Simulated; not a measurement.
Total energies of slabs of the (111) face of fcc Rh (6.352 Å² a face), relaxed in the 1x1 cell at growing thickness on one mesh; they count from the potentials' own zero. For a series of one composition E(N) = N·e + 2γA once the faces are apart.

Computed with PBE (plane waves to 420 eV, PAW).

| slab | atoms N | E (eV) |
|---|---|---|
| 2 atoms | 2 | -12804.158 |
| 3 atoms | 3 | -19207.050 |
| 4 atoms | 4 | -25609.909 |
| 5 atoms | 5 | -32012.815 |
| 6 atoms | 6 | -38415.702 |
| 7 atoms | 7 | -44818.590 |
| 8 atoms | 8 | -51221.474 |
| 10 atoms | 10 | -64027.255 |
| 12 atoms | 12 | ? |
| 16 atoms | 16 | -102444.589 |

Problem. Fit a straight line y = a·x + b by least squares to the 9 complete rows (x: atoms N; y: E (eV)).

Solution. the means are x̄ = 6.7777778 and ȳ = -43395.72689; Σ(x − x̄)² = 145.56 and Σ(x − x̄)(y − ȳ) = -931975.945, so a = -6402.88817 and b = ȳ − a·x̄ = 1.6263. The largest residual is 0.0174. The slope is the bulk energy an atom on this mesh, and γ = b/2A = 2.05 J/m² (1 eV/Å² = 16.02 J/m²); the thickest slab against a separate bulk run gives 2.06 J/m².

Problem. What does the line predict for the withheld row, 12 atoms, and what did the calculation give?

Solution. the line gives -76833.032; the calculation gave -76833.033, a miss of -0.001, of the size of the fitted rows' scatter and rounding.
